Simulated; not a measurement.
Input and output of a relaxation of the atoms for TlI (Cmcm, lowered to Cm at the start by moving one atom; 4 atoms in the cell).

Method: LDA (PW92), default PAW files made with PBE (plane waves).

The change in words: one atom moved by 0.15 angstrom; relax: default → atoms; relax.f_tol: default → 0.001 eV/Å. Reference geometry:
```yaml
crystal:
  lattice:
    - [2.34476, -6.56372, 0.00000]
    - [2.34476, 6.56372, 0.00000]
    - [0.00000, 0.00000, 5.25939]
  atoms:
    - { symbol: Tl, position: [0.39154, 0.60846, 0.75000] }
    - { symbol: Tl, position: [0.60846, 0.39154, 0.25000] }
    - { symbol: I, position: [0.13601, 0.86399, 0.75000] }
    - { symbol: I, position: [0.86399, 0.13601, 0.25000] }
```

Reference input (self-consistent single point, DFT, LDA (PW92), plane waves, default PAW files made with PBE): basis.ecutwfc = 30.9 Ry; kpoints.mp_grid.grid = 6 6 5; hamiltonian.xc = lda; hamiltonian.pseudopotentials = {kind: paw} (the program's default PAW files); scf.occupations.method = fixed. This run's input differs from it in these lines:

```diff
@@ -7,3 +7,3 @@
   atoms:
-    - { symbol: Tl, position: [0.391540, 0.608460, 0.750000] }
+    - { symbol: Tl, position: [0.391540, 0.608460, 0.778520] }
     - { symbol: Tl, position: [0.608460, 0.391540, 0.250000] }
@@ -20,2 +20,4 @@
   occupations: { method: fixed }
+relax:
+  f_tol: 0.001
 output:
```

The program printed (abridged):

```
   [... SCF lines of the steps left out ...]
relax step   1: F+E_penalty+E_count = -37006.91596515 eV  Δ(F+E_penalty+E_count) = +0.000e0 eV  max|allowed force component| = 1.001e-1 eV/Å  Δτ_max = 0.0000 Å  (6 SCF iters, dr2 threshold 1.00e-7 eV, accepted)
relax step   2: F+E_penalty+E_count = -37006.92114654 eV  Δ(F+E_penalty+E_count) = -5.181e-3 eV  max|allowed force component| = 7.628e-2 eV/Å  Δτ_max = 0.0297 Å  (5 SCF iters, dr2 threshold 6.26e-7 eV, accepted)
relax step   3: F+E_penalty+E_count = -37006.92848052 eV  Δ(F+E_penalty+E_count) = -7.334e-3 eV  max|allowed force component| = 3.690e-2 eV/Å  Δτ_max = 0.1083 Å  (7 SCF iters, dr2 threshold 3.64e-7 eV, accepted)
relax step   4: F+E_penalty+E_count = -37006.92994763 eV  Δ(F+E_penalty+E_count) = -1.467e-3 eV  max|allowed force component| = 3.936e-3 eV/Å  Δτ_max = 0.0355 Å  (5 SCF iters, dr2 threshold 3.19e-7 eV, accepted)
relax step   5: F+E_penalty+E_count = -37006.92997283 eV  Δ(F+E_penalty+E_count) = -2.520e-5 eV  max|allowed force component| = 2.313e-3 eV/Å  Δτ_max = 0.0093 Å  (7 SCF iters, accepted)
relax step   6: F+E_penalty+E_count = -37006.92997985 eV  Δ(F+E_penalty+E_count) = -7.021e-6 eV  max|allowed force component| = 6.190e-4 eV/Å  Δτ_max = 0.0036 Å  (5 SCF iters, accepted)
the relaxation is at rest under the 2 symmetry operations that the run kept from its start: a minimum is not shown …
Stability not checked: this state was not tested for a lower state beside it, because too few of the mixer's solves of this state at the end of the SCF gave a …
Free energy (F): -37006.929980 eV
Internal energy: -37006.929980 eV  (E = F + TS)
E sigma→0 (E₀):  -37006.929980 eV
Fermi energy:    4.824021 eV
--- Forces (eV/Å), atoms counted from 1 ---
  atom   1  Tl     0.00000000     0.00006287     0.00014773
  atom   2  Tl    -0.00000000    -0.00006435     0.00000483
   [... lines left out ...]
  atoms:
    - { symbol: Tl, position: [0.38339113803506875, 0.6166088619649311, 0.7571400805350497] }
    - { symbol: Tl, position: [0.6166087917481433, 0.3833912082518565, 0.257055043326186] }
    - { symbol: I, position: [0.1333075266439918, 0.8666924733560081, 0.7570024640265652] }
    - { symbol: I, position: [0.8666925435727958, 0.1333074564272041, 0.2573224121121989] }
```

The run converged. 

Summary of the result:
| Property | Result |
|---|---|
| Free energy E − TS (on the zero of these files) | -37006.9300 eV |
| Top of the valence band (on the code's own zero) | 4.82 eV |
| Gap on the k-point mesh | 1.99 eV |
| Pressure | -2.23 GPa |
| Relaxation steps | 6 |

The starting cell comes from a database of computed structures (which also holds hypothetical and non-ambient phases and stackings), without a prior relaxation at this level. Its lattice was rescaled by up to half a per cent. For this run, on top of that: one atom moved by 0.15 angstrom. Spin-orbit coupling is off. The program's pressure includes its estimate of the finite-basis (Pulay) stress.

Cost on one core of a shared machine: roughly 2 min.

Keys are those of the program.
